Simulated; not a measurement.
Take BeSe in the zinc blende structure (space group F-43m, No. 216; a = 5.1289 Å) as the base.

The change: cell and atoms relaxed at a pressure of 7.5 GPa.

Levels (PAW): PBEsol (420 eV, spin-orbit coupling left out); r2SCAN (500 eV, no spin-orbit coupling); HSE06 (420 eV, without spin-orbit coupling).

At the geometry relaxed with PBEsol, these levels gave the following band gaps, in shuffled order: (a) 2.28 eV, (b) 2.89 eV, (c) 3.25 eV.

Match each gap to its level.

(a) PBEsol; (b) r2SCAN; (c) HSE06.

Single points use the geometry relaxed with PBEsol. HSE06 was sampled on its mesh, a few special points and the semilocal edge points, so its gap is an upper bound. Load acts through the strain it causes; cell and atoms are relaxed under it. Whether these cells are dynamically stable was not tested. Competing high-pressure phases were not computed.
